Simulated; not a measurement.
Start of a relaxation of Ga(As,Sb) alloy cell Ga2AsSb (zinc blende start), prepared with a machine-learned potential:

```xyz
32
Lattice="-5.9834 5.9837 5.9839 5.9831 -5.9837 5.9836 5.9834 5.9837 -5.9839" Properties=species:S:1:pos:R:3 pbc="T T T"
Ga     6.0667     3.0768    -2.9066
Ga     6.0729     0.0800     0.0868
Ga     5.8994    -3.0737     3.0700
Ga     2.9020     6.0637    -3.0789
Ga     0.0841     0.0808    -0.0813
Ga     2.9953     2.9940     0.1620
Ga     2.9075     0.0808     3.0731
Ga     5.9836     2.9860     2.9964
Ga     2.9910    -2.9977     5.9790
Ga    -0.1665     5.9844     0.0028
Ga    -0.0037     2.9940     2.8298
Ga     3.1580     5.9844     2.9890
Ga    -0.0047    -0.1616     5.9845
Ga     3.0752     2.9100     5.9054
Ga    -2.9871     5.8221     2.9912
Ga    -3.0752     3.0768     5.8984
As     1.5740    -1.5019     4.5326
As     7.4790     1.6221     1.4958
Sb     1.4730     4.4910    -1.4476
Sb    -1.4740     1.4961     4.4640
As     1.4958     1.4629     1.4959
As     4.5398     4.4369     1.5464
As     4.5138     1.4993     4.4099
As    -4.5658     4.4818     4.4431
As    -1.5482     4.4369     1.4454
Sb     1.4958     7.4564     1.4959
Sb     1.5186     4.4910     4.4394
As     4.4608    -4.4844     4.5654
Sb     1.4956     1.4254     7.4796
Sb     4.5375     4.5391    -4.5365
Sb     4.4656     1.4961    -1.4722
Sb     4.4374    -1.4446     1.5444
```

All values below come from PBE (plane waves to 420 eV, PAW). Spin–orbit coupling is left out. Its k-point mesh 3×3×3, Fermi–Dirac width 0.01 eV.

Held fixed: nothing of the cell; free forces relaxed under 0.03 eV/Å.

Q: What does it relax into, and how much energy is released?

A: The energy falls by 0.056 eV, and the end has space group C2, which the start had and the run cannot lower.

```xyz
32
Lattice="-5.9811 5.9819 5.9820 5.9803 -5.9819 5.9812 5.9811 5.9819 -5.9820" Properties=species:S:1:pos:R:3 pbc="T T T"
Ga     6.0658     3.0815    -2.8966
Ga     6.0824     0.0726     0.0911
Ga     5.9002    -3.0785     3.0629
Ga     2.8888     6.0545    -3.0825
Ga     0.0951     0.0833    -0.0798
Ga     2.9941     2.9998     0.1674
Ga     2.8951     0.0833     3.0704
Ga     5.9790     2.9823     3.0014
Ga     2.9914    -2.9996     5.9704
Ga    -0.1778     5.9896     0.0086
Ga    -0.0040     2.9998     2.8232
Ga     3.1679     5.9896     2.9820
Ga    -0.0190    -0.1684     5.9795
Ga     3.0702     2.9035     5.9088
Ga    -2.9719     5.8136     2.9930
Ga    -3.0757     3.0815     5.8872
As     1.5367    -1.4894     4.5336
As     7.4758     1.5850     1.4949
Sb     1.4539     4.4894    -1.4509
Sb    -1.4952     1.4936     4.4445
As     1.4951     1.5032     1.4953
As     4.5298     4.4404     1.5414
As     4.4791     1.4886     4.4444
As    -4.5277     4.4925     4.4390
As    -1.5397     4.4404     1.4491
Sb     1.4951     7.4779     1.4953
Sb     1.5362     4.4894     4.4415
As     4.4914    -4.4933     4.5274
Sb     1.4947     1.4135     7.4769
Sb     4.5280     4.5260    -4.5248
Sb     4.4854     1.4936    -1.4539
Sb     4.4432    -1.4559     1.5334
```
